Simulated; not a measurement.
# The (110) surface of zinc-blende CdS (a metastable polymorph) in its 1x1 cell (cut with top plane Cd + S, bottom plane Cd + S), outermost plane spacing 2.10 Å in the ideal cut

Computed with PBE (plane waves to 420 eV, PAW).

Model: 14-atom slab, Cd7S7, 12.6 Å thick at the start, 6x5x1 mesh, Fermi-Dirac 0.025 eV, dipole correction, all atoms relaxed; held to the start's symmetry, so lower structures may exist; no spin, no spin-orbit, no U.

```json
{
 "surface energy (mean of both faces)": "0.35 J/m²",
 "surface_energy_before_relaxation": "0.60 J/m²",
 "ionisation potential (bulk valence edge below the top vacuum level)": "6.04 eV",
 "electron affinity (the ionisation potential less the bulk band gap)": "5.00 eV",
 "energy_released_by_relaxation": "0.75 eV",
 "cost": "very roughly 5 core-minutes"
}
```
